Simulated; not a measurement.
The reference is SnSe in the rock salt structure (space group Fm-3m, No. 225; a = 6.060 Å).

Level of theory: PBE/PAW, spin-orbit coupling left out, earlier PAW set.

Base values:

| Quantity | Value |
|---|---|
| Lattice parameter a | 6.060 Å |

One thing is altered: full substitution Sn → C; the structure is relaxed again.

Task: Predict the new lattice parameter a.

Result: The lattice parameter a falls by 1.4607 Å, from 6.060 Å to 4.600 Å.

Stability against distortions was not tested. As relaxed here, CSe is a hypothetical phase, not in the database extracts checked. The final runs are not spin-polarised.
